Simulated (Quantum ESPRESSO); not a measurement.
Output of a Quantum ESPRESSO run (abridged):

```
     G-vector sticks info
     --------------------
     sticks:   dense  smooth     PW     G-vecs:    dense   smooth      PW
     Sum        6185    3093    863               224143    79227   11527

     bravais-lattice index     =            8
     lattice parameter (alat)  =      10.6429  a.u.
     unit-cell volume          =    2318.2833 (a.u.)^3
     number of atoms/cell      =           24
     number of atomic types    =            3
     number of electrons       =       208.00
     number of Kohn-Sham states=          108
     kinetic-energy cutoff     =      40.0000  Ry
     charge density cutoff     =     320.0000  Ry
     scf convergence threshold =      1.0E-09
     mixing beta               =       0.7000
     number of iterations used =            8  plain     mixing
     Exchange-correlation= SLA  PW   PSX  PSC
                           (   1   4  10   8   0   0   0)

     crystal axes: (cart. coord. in units of alat)
               a(1) = (   1.000000   0.000000   0.000000 )
               a(2) = (   0.000000   2.144257   0.000000 )
               a(3) = (   0.000000   0.000000   0.896839 )

     reciprocal axes: (cart. coord. in units 2 pi/alat)
               b(1) = (  1.000000  0.000000  0.000000 )
               b(2) = (  0.000000  0.466362  0.000000 )
               b(3) = (  0.000000  0.000000  1.115028 )

     ./sn_pbesol_v1.4.uspp.F.UPF
     Pseudo is Ultrasoft + core correction, Zval = 14.0
     Using radial grid of  891 points,  6 beta functions with:
     Q(r) pseudized with  8 coefficients,  rinner =    1.350   1.350   1.350
                                                       1.350   1.350

     ./w_pbesol_v1.2.uspp.F.UPF
     Pseudo is Ultrasoft + core correction, Zval = 14.0
     Using radial grid of  923 points,  8 beta functions with:
     Q(r) pseudized with  6 coefficients,  rinner =    1.350   1.350   1.350
   [... lines left out ...]
        22        O      tau(  22) = (   0.6391900   0.6334564   0.4501234  )
        23        O      tau(  23) = (   0.1391900   0.6334564   0.4467154  )
        24        O      tau(  24) = (   0.8608100   1.5108006   0.4501234  )

     number of k points=     8
                       cart. coord. in units 2pi/alat
        k(    1) = (   0.0000000   0.0000000   0.0000000), wk =   0.1111111
        k(    2) = (   0.0000000   0.0000000   0.3716759), wk =   0.2222222
        k(    3) = (   0.0000000  -0.2331810   0.0000000), wk =   0.1111111
        k(    4) = (   0.0000000  -0.2331810   0.3716759), wk =   0.2222222
        k(    5) = (   0.3333333   0.0000000   0.0000000), wk =   0.2222222
        k(    6) = (   0.3333333   0.0000000   0.3716759), wk =   0.4444444
        k(    7) = (   0.3333333  -0.2331810   0.0000000), wk =   0.2222222
        k(    8) = (   0.3333333  -0.2331810   0.3716759), wk =   0.4444444

     Dense  grid:   224143 G-vectors     FFT dimensions: (  64, 144,  60)

     Smooth grid:    79227 G-vectors     FFT dimensions: (  48,  96,  40)

     Initial potential from superposition of free atoms

     starting charge     203.5986, renormalised to     208.0000

     negative rho (up, down):  2.575E-01 0.000E+00
     Self-consistent Calculation

     iteration #  1     ecut=    40.00 Ry     beta= 0.70
     Davidson diagonalization with overlap
     ethr =  1.00E-02,  avg # of iterations =  2.0

     negative rho (up, down):  2.463E-01 0.000E+00

     total energy              =   -1782.79792821 Ry
     estimated scf accuracy    <      10.41245086 Ry

     iteration #  2     ecut=    40.00 Ry     beta= 0.70
     Davidson diagonalization with overlap
     ethr =  5.01E-03,  avg # of iterations =  7.8

     negative rho (up, down):  2.607E-01 0.000E+00

     total energy              =   -1776.01541786 Ry
     estimated scf accuracy    <      72.55014597 Ry

     iteration #  3     ecut=    40.00 Ry     beta= 0.70
     Davidson diagonalization with overlap
     ethr =  5.01E-03,  avg # of iterations =  6.4

     negative rho (up, down):  2.595E-01 0.000E+00

     total energy              =   -1788.24527109 Ry
     estimated scf accuracy    <       4.44483709 Ry

   [... 13 blocks of this kind left out ...]

     iteration # 17     ecut=    40.00 Ry     beta= 0.70
     Davidson diagonalization with overlap
     ethr =  9.29E-13,  avg # of iterations =  2.5

     negative rho (up, down):  2.578E-01 0.000E+00

     total energy              =   -1788.42221736 Ry
     estimated scf accuracy    <          1.3E-09 Ry

     iteration # 18     ecut=    40.00 Ry     beta= 0.70
     Davidson diagonalization with overlap
     ethr =  6.02E-13,  avg # of iterations =  3.6

     negative rho (up, down):  2.578E-01 0.000E+00
     End of self-consistent calculation

          k = 0.0000 0.0000 0.0000 (  9903 PWs)   bands (ev):

   -67.2918 -67.2918 -67.2908 -67.2908 -31.5473 -31.5472 -31.5363 -31.5357
   -31.4992 -31.4992 -31.4642 -31.4637 -31.4273 -31.4270 -31.4108 -31.4107
   -12.1196 -12.0878 -12.0833 -12.0630 -12.0490 -12.0252 -11.9278 -11.9261
   -11.9087 -11.9064 -11.9046 -11.9043 -11.8659 -11.8651 -11.8592 -11.8585
   -11.8336 -11.8334 -11.8197 -11.8195 -10.6636 -10.5606  -9.8683  -9.8667
    -9.8260  -9.4352  -9.3076  -9.2775  -9.1460  -8.9921  -8.9871  -8.9492
    -8.9304  -8.6539  -8.5614  -8.3753   0.6798   0.9527   1.0066   1.0090
     1.0257   1.1345   1.4278   2.1027   2.1365   2.2941   2.3214   2.5227
     2.5981   2.8042   3.2270   3.6444   3.8695   4.2059   4.2636   4.2812
     4.3628   4.3749   4.4214   4.5310   4.5641   4.7658   4.7974   4.9474
     5.2746   5.4297   5.4453   5.4570   5.5425   5.6097   5.6583   5.6600
     5.7100   5.7880   5.8827   5.9985   6.0558   6.0613   6.3308   6.4270
     6.7026   6.8019   6.8772   7.1193   7.1444   7.8250   7.9101   8.0724
     8.7047   8.7687   9.9601  10.2660

          k = 0.0000 0.0000 0.3717 (  9913 PWs)   bands (ev):

   -67.2916 -67.2916 -67.2911 -67.2911 -31.5351 -31.5351 -31.5181 -31.5181
   -31.5108 -31.5107 -31.4821 -31.4818 -31.4239 -31.4238 -31.4160 -31.4159
   -12.1062 -12.0903 -12.0791 -12.0731 -12.0413 -12.0334 -11.9251 -11.9245
   -11.9100 -11.9088 -11.9024 -11.9024 -11.8652 -11.8639 -11.8597 -11.8594
   -11.8350 -11.8348 -11.8306 -11.8305 -10.3400 -10.2101  -9.7309  -9.7275
    -9.6769  -9.6672  -9.4845  -9.3531  -9.2601  -9.2567  -9.2399  -9.1809
    -8.8178  -8.6290  -8.5729  -8.5054   0.9413   1.0011   1.0426   1.5902
     1.6239   1.8165   1.8667   2.0364   2.4825   2.5121   2.6766   2.7358
     2.8699   2.8765   3.0777   3.2211   3.3313   3.3742   3.4673   3.4988
     3.5217   3.7941   4.0528   4.2629   4.4287   4.5790   4.6575   4.8446
     4.8668   5.1703   5.3338   5.3420   5.4525   5.7462   5.7907   5.8131
     5.8657   6.0522   6.1376   6.3834   6.4495   6.4553   6.4990   6.5724
     6.5917   6.7184   6.7792   6.8513   7.3446   7.3983   7.8525   8.1934
   [... lines left out ...]
     highest occupied, lowest unoccupied level (ev):     8.1934    8.7047
!    total energy              =   -1788.42221736 Ry
   [... lines left out ...]
     atom   13 type  3   force =    -0.00106479   -0.02027577   -0.00726963
     atom   14 type  3   force =     0.00106479    0.02027577    0.00726963
     atom   15 type  3   force =     0.00106479    0.02027577   -0.00726963
     atom   16 type  3   force =    -0.00106479   -0.02027577    0.00726963
     atom   17 type  3   force =    -0.01668323   -0.01503090   -0.01324294
     atom   18 type  3   force =     0.01668323    0.01503090    0.01324294
     atom   19 type  3   force =     0.01668323    0.01503090   -0.01324294
     atom   20 type  3   force =    -0.01668323   -0.01503090    0.01324294
     atom   21 type  3   force =    -0.01668323    0.01503090    0.01324294
     atom   22 type  3   force =     0.01668323   -0.01503090   -0.01324294
     atom   23 type  3   force =     0.01668323   -0.01503090    0.01324294
     atom   24 type  3   force =    -0.01668323    0.01503090   -0.01324294

     Total force =     0.115653     Total SCF correction =     0.000029

     negative rho (up, down):  2.578E-01 0.000E+00
          total   stress  (Ry/bohr**3)                   (kbar)     P=      -93.43
  -0.00062165   0.00000000   0.00000000          -91.45        0.00        0.00
   0.00000000  -0.00067687   0.00000000            0.00      -99.57        0.00
   0.00000000   0.00000000  -0.00060685            0.00        0.00      -89.27

   JOB DONE.
```

Task: What input produced this log?

Result: Other spellings and defaults could give the same log, and not every line can be read from it. The input that was run (DFT, PBEsol, plane waves, GBRV 1.5 ultrasoft (PBESOL) pseudopotentials):

```fortran
&CONTROL
    calculation = 'scf'
    prefix = 'scf'
    outdir = './tmp/'
    pseudo_dir = './'
    tprnfor = .true.
    tstress = .true.
/
&SYSTEM
    ibrav = 8
    A = 5.631960000
    B = 12.076370000
    C = 5.050960000
    nat = 24
    ntyp = 3
    ecutwfc = 40
    ecutrho = 320
    occupations = 'fixed'
    nbnd = 108
/
&ELECTRONS
    conv_thr = 1.0d-9
/
ATOMIC_SPECIES
Sn   118.7100  sn_pbesol_v1.4.uspp.F.UPF
W    183.8400  w_pbesol_v1.2.uspp.F.UPF
O     15.9990  o_pbesol_v1.2.uspp.F.UPF
ATOMIC_POSITIONS {alat}
Sn    0.250000000    1.072128531    0.194013128
Sn    0.750000000    1.072128531    0.702825628
Sn    0.250000000    0.000000000    0.254406250
Sn    0.750000000    0.000000000    0.642432506
W     0.631260000    1.608192796    0.224209689
W     0.368740000    0.536064265    0.672629067
W     0.868740000    0.536064265    0.224209689
W     0.131260000    1.608192796    0.672629067
O     0.596220000    1.294680971    0.091477553
O     0.403780000    0.849576090    0.805361203
O     0.903780000    0.849576090    0.091477553
O     0.096220000    1.294680971    0.805361203
O     0.596220000    1.921704621    0.356941825
O     0.403780000    0.222552440    0.539896931
O     0.903780000    0.222552440    0.356941825
O     0.096220000    1.921704621    0.539896931
O     0.360810000    1.705584952    0.001703994
O     0.639190000    0.438672110    0.895134762
O     0.139190000    0.438672110    0.001703994
O     0.860810000    1.705584952    0.895134762
O     0.360810000    1.510800640    0.446715384
O     0.639190000    0.633456421    0.450123372
O     0.139190000    0.633456421    0.446715384
O     0.860810000    1.510800640    0.450123372
K_POINTS {automatic}
3 2 3  0 0 0
```

The starting cell comes from a database of computed structures (which also holds hypothetical and non-ambient phases and stackings), without a prior relaxation at this level. Spin-orbit coupling is off. With a pressure of about -9 GPa the cell is away from its equilibrium volume at this level.
